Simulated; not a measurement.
System: CoSn (P6/mmm, No. 191). Method: r²SCAN (PAW).

Settings: plane-wave cutoff 600 eV, 12×12×16 k mesh (along the axes of the cell as run), Fermi–Dirac smearing of 0.046 eV (width chosen automatically), no spin polarisation, scalar-relativistic PAW data made under PBE.

Computed at the level's own relaxed cell.

Hill averages of the elastic tensor: K = 143.1 GPa, G = 81.9 GPa. Volume 16.609 Å³/atom, mean atomic mass 88.822 u.

Work out the density, the sound velocities of a polycrystal and the elastic Debye temperature, and Pugh's ratio at this level.

ρ = 1.66054 × 88.822/16.609 = 8.880 g/cm³. v_l = √[(K + 4G/3)/ρ] = 5.330 km/s and v_t = √(G/ρ) = 3.037 km/s. The mean follows from 3/v_m³ = 1/v_l³ + 2/v_t³: v_m = 3.375 km/s. Θ_D = (ħ/k_B) v_m (6π²/V)^(1/3) = 76.38 K Å s/km × 3.375 × 1.5277 Å⁻¹ = 394 K, counting all atoms of the cell. K/G = 1.75, to be set beside Pugh's rough bound of 1.75 between brittle and ductile metals.
